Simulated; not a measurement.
ZrH2 (I4/mmm, No. 139) was calculated with PBE (plane waves, PAW).

Run with plane-wave cutoff 500 eV, 16×16×16 k mesh, Fermi–Dirac smearing 0.05 eV, scalar-relativistic PAW data made under PBE.

Computed at the level's own relaxed cell.

**Question.** What does this level give for the volume per atom, equilibrium lattice constant a and lattice parameter c?

**Answer.** 
- volume per atom = 9.20 Å³/atom
- equilibrium lattice constant a = 3.535 Å
- lattice parameter c = 4.417 Å

The run finds no gap.

Note: the relaxation could not lower the start's symmetry, so the cell can be a saddle point above a distorted one.

The computed numbers hold no vibrational or temperature effects.

It cost around 60 core-seconds (rough) of CPU time.
